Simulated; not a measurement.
Levels about the gap of amorphous indium oxide (In₃₀O₄₅) (75 atoms in a cell of 1031 Å³, 6.71 g/cm³; zone centre alone, so wide bands show as single levels with stretches between that a denser mesh fills), at the geometry that PBE relaxed, where it gives 0.2 GPa on a denser mesh. The participation number counts the atoms over which a state spreads; weights are charges in smoothed Voronoi cells. The levels come from a single point, so bond lengths are those of that geometry. Method of the levels: PBE, scalar-relativistic without spin-orbit coupling. Sampling: the zone centre alone; Fermi-Dirac width 0.02 eV; no spin polarisation. At PBE the highest filled level is localised (a band-tail or defect state), while those just below it spread over many more atoms.

Preparation: random packing, a CHGNet melt and quench, and a DFT relaxation. O atoms were pushed apart under 1.9 Å during the dynamics, to hinder bonds among them. The hot cell started wider than the set density and was brought back towards it in steps. It is the lowest in DFT energy of 8 quenches. It is a model cell: composition and starting density were chosen by hand, and all elements were melted together. No dispersion term was used. Its density started from a set value of 6.70 and ended at 6.71 g/cm³. Cooling (nominally 53 K/ps over its main leg) ran many orders faster than in experiment, which tends to leave more defects and strain. A cell of this size samples the disorder only roughly. Volume and shape were free in the relaxation.

| E - E(highest filled), eV | filling | participation number | largest on | weight O | weight In |
|---|---|---|---|---|---|
| -0.25 | filled | 28.9 | O, 3 neighbours | 0.94 | 0.06 |
| -0.23 | filled | 24.7 | O, 4 neighbours | 0.94 | 0.06 |
| -0.18 | filled | 25.5 | O, 4 neighbours | 0.94 | 0.06 |
| -0.14 | filled | 21.3 | O, 3 neighbours | 0.94 | 0.06 |
| -0.09 | filled | 23.1 | O, 4 neighbours | 0.94 | 0.06 |
| -0.08 | filled | 17.8 | O, 4 neighbours | 0.94 | 0.06 |
| 0.00 | filled | 6.8 | O, 3 neighbours | 0.96 | 0.04 |
| 0.48 | empty | 71.1 | In, 5 neighbours | 0.55 | 0.45 |
| 3.18 | empty | 41.9 | In, 6 neighbours | 0.60 | 0.40 |
| 3.44 | empty | 48.7 | In, 5 neighbours | 0.63 | 0.37 |
| 3.48 | empty | 55.2 | In, 5 neighbours | 0.63 | 0.37 |
| 3.64 | empty | 45.9 | In, 5 neighbours | 0.63 | 0.37 |
| 3.78 | empty | 51.6 | In, 6 neighbours | 0.63 | 0.37 |
| 3.91 | empty | 44.6 | In, 5 neighbours | 0.63 | 0.37 |

Most localised among these is the filled level at +0.00 eV, on a O atom, which has 3 neighbours (In 2.09 Å, In 2.13 Å, In 2.16 Å).
